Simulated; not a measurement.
Consider the surface energy of the TiC(100) slab, the mean of its two faces. Reaction: 6 TiC (rock salt) → cell A.

Cell A: a slab of TiC (rock salt, Fm-3m) cut along (100), 12 atoms, oblique cell of 3.06 × 4.33 Å (9.4 Å²), symmetry P4/nmm, 10.9 Å thick under 16 Å of vacuum, in-plane vectors held at the crystal's; planes from bottom to top: TiC × 6; all atoms within 0.5 Å of the crystal's sites, so no reconstruction; spin state with PBE: run without spin, k-point mesh 14×10×1.
```
TiC
1.0
    3.06385     0.00000     0.00000
   -3.06385     3.06385     0.00000
    0.00000     0.00000    26.83233
C Ti
6 6
Direct
  0.00000   0.00000   0.29670
  0.00000   0.50000   0.37855
  0.00000   0.00000   0.45925
  0.00000   0.50000   0.54075
  0.00000   0.00000   0.62145
  0.00000   0.50000   0.70330
  0.00000   0.00000   0.37973
  0.00000   0.50000   0.30112
  0.00000   0.00000   0.54018
  0.00000   0.50000   0.45982
  0.00000   0.00000   0.69888
  0.00000   0.50000   0.62027
```

Reference: TiC (rock salt, Fm-3m), 2 atoms in the cell, a perfect crystal on lattice vectors that match the other cells'; spin state with PBE: run without spin, k-point mesh 14×10×14 on the run's own vectors.

Computed with an electronic-structure code (plane waves, PAW), the program's default PAW set, cutoff 500 eV. The structures are at rest with PBE, within the held lattices; other levels are single points on them. Neutral cells; Fermi-Dirac smearing of at most 0.05 eV in the solids, energies taken to zero width. The lattices are those relaxed with PBE, so at other levels the solids can be strained. A dispersion term (D3(BJ), or D4 for r2SCAN) was computed beside these levels and is taken off wherever the name lacks it. No zero-point or thermal terms. Cells are local rest points, mostly with their start's symmetry. No correction for cell size.

Problem. Give the value at the level r2SCAN.

Solution. 1.79 J/m², for 6 TiC (rock salt) → cell A.

The program is a code for electronic structure.
